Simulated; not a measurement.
## WSe₂, a slab of four layers with vacuum between its periodic images (P-3m1, No. 164, 12 atoms in the cell; start mp-1028698; a measured phase of this formula has another space group): properties by level of theory

| level (code) | lattice parameter a (Å) | cohesive energy (eV/atom) | band gap (eV) |
|---|---|---|---|
| LDA | [?] | 6.34 | 0.99 |
| PBEsol | [?] | 5.65 | [?] |
| r²SCAN | 3.315 | 4.95 | 1.44 |

Complete the blanks.


- LDA, lattice parameter a (Å): 3.249
- PBEsol, lattice parameter a (Å): 3.271
- PBEsol, band gap (eV): 1.15

Computed values are for a static lattice. Spin–orbit coupling is included only where a level's name says +SOC; with heavier elements it mostly lowers gaps and can invert bands. The crystal itself was run without spin with LDA, PBEsol, r²SCAN; a magnetic state was not tried in these runs. Each level is taken at its own relaxed cell. Cutoffs differ between the levels. The program's density-functional and Hartree–Fock values are scalar-relativistic unless marked +SOC, with PAW data made under PBE.

Caveats: the relaxation could not lower the start's symmetry, so the cell can be a saddle point above a distorted one (LDA, PBEsol, r²SCAN). The program's density-functional and Hartree–Fock values are scalar-relativistic unless marked +SOC, with PAW data made under PBE.

Free atoms are spin-polarised, in the lowest state found; at levels without +SOC their spin–orbit coupling is left out.

The computed numbers hold no vibrational or temperature effects.

A start named mp-… is a Materials Project structure, which need not be a measured phase.
